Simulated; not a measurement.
The parent structure is PtS (space group P4_2/mmc, No. 131; a = 3.475 Å, c = 6.067 Å). Axes: x, y, z lie along a, b, c of the conventional cell.

One thing is altered: uniaxial strain ε_zz = +3.00 %, all other strain components held at zero; the atoms relax in the strained cell.

All numbers come from PBEsol, spin-orbit coupling left out.

Base, band edges from the VBM (valence, conduction): A -0.21, 1.76; M 0.00, 0.52; R -0.53, 2.22; X -0.31, 1.27; Z -0.30, 1.52; Γ -1.41, 3.56 eV.

Q: Give the band edges at the high-symmetry points of the new zone, measured from its valence-band maximum.

A: 
```tsv
point	valence edge (eV)	conduction edge (eV)
Γ	-1.73	3.23
X	-0.35	1.13
M	0.00	0.26
Z	-0.33	1.41
R	-0.55	1.95
A	-0.21	1.59
```

The gap is 0.26 eV, direct at M.

Spin-orbit coupling, missing from the scalar runs, can matter with Pt. Stability against distortions was not tested. The zero or small gap of PtS under uniaxial strain ε_zz = +3.00 % can change with the level of theory.
